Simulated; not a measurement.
# The k-point mesh tested at two smearing widths on YCo (Cm, 4 atoms in the cell)

```
CELL_PARAMETERS angstrom
      2.06129    -5.19952     0.00000
      2.06129     5.19952     0.00000
      0.00000     0.00000     3.83497
ATOMIC_POSITIONS crystal
  Y  0.14278 0.85722 0.26304
  Y  0.85722 0.14278 0.75000
  Co 0.44679 0.55321 0.25000
  Co 0.55321 0.44679 0.75000
```
Moments meant for the start (each program seeds them in its own way; μB, in the order of the atoms Y Y Co Co): 1.0 1.0 3.0 3.0.

Base method: PBEsol, default PAW files made with PBE (plane waves).

Base settings: basis.ecutwfc = 420 eV; kpoints.mp_grid.grid = 5 5 5; hamiltonian.xc = pbesol; hamiltonian.pseudopotentials = {kind: paw} (the program's default PAW files); magnetization.spin_polarized = true; scf.occupations.method = gaussian; scf.occupations.width = 0.1 eV.

The count of work is k-points × plane waves × bands × iterations; it is no time. 

**The k-point mesh**

Only quantities that move along the ladder and can be compared are tabulated.

```csv
kpoints.mp_grid.grid,free energy less the last step's (meV/atom),pressure (GPa),largest difference of a force vector from the last step's (eV/Å),net moment (μB/atom),count of work / last
2 2 2,12.60,-5.00,0.200,0.137,0.056
3 3 3,13.75,-4.15,0.083,0.117,0.10
4 4 4,2.12,-4.33,0.042,0.122,0.24
5 5 5,1.31,-4.04,0.047,0.169,0.34
7 7 7,0.00,-4.06,0.000,0.162,1.0
```

Coarsest kpoints.mp_grid.grid that holds the pressure within 0.1 GPa of the last step, with all finer ones: 5 5 5, at 0.34 of the last step's count of work; the step before is off by 0.28 GPa. This agreement does not show convergence: at a smearing width of 0.02 eV (next ladder) the pressure still moves from -4.01 GPa at 5 5 5 to -4.25 GPa at 9 9 9.

Coarsest kpoints.mp_grid.grid that holds the forces within 0.02 eV/Å: not settled: the last two steps still differ by 0.047 eV/Å, over half the tolerance, so the ladder does not show it.

Coarsest kpoints.mp_grid.grid that holds the net moment within 0.02 μB/atom of the last step, with all finer ones: 5 5 5, at 0.34 of the last step's count of work; the step before is off by 0.041 μB/atom. Here too the agreement may be chance: at a width of 0.02 eV the moment falls from 0.170 μB/atom at 5 5 5 to 0.120 μB/atom at 9 9 9.

**The k-point mesh at a smearing width of 0.02 eV**

In this ladder: scf.occupations.width = 0.02 eV.

Only quantities that move along the ladder and can be compared are tabulated.

```tsv
kpoints.mp_grid.grid	free energy less the last step's (meV/atom)	pressure (GPa)	largest difference of a force vector from the last step's (eV/Å)	net moment (μB/atom)	count of work / last
3 3 3	13.02	-4.14	0.136	0.111	0.049
4 4 4	1.39	-4.28	0.065	0.125	0.12
5 5 5	-0.46	-4.01	0.033	0.170	0.18
9 9 9	0.00	-4.25	0.000	0.120	1.0
```

Coarsest kpoints.mp_grid.grid that holds the net moment within 0.02 μB/atom: not settled: the last two steps still differ by 0.050 μB/atom, over half the tolerance, so the ladder does not show it.

On the base run: the starting cell comes from a database of computed structures (which also holds hypothetical and non-ambient phases and stackings), without a prior relaxation at this level. Its lattice was rescaled by up to half a per cent. One atom was moved a little off its site on purpose. The moments shrank to a small part of their start, a low-spin state that need not be the lowest. The program warned that a starting moment was not kept. In the base run, with a pressure of about -4 GPa the cell is away from its equilibrium volume at this level. The program's pressure includes its estimate of the finite-basis (Pulay) stress.

Keys are those of the program.
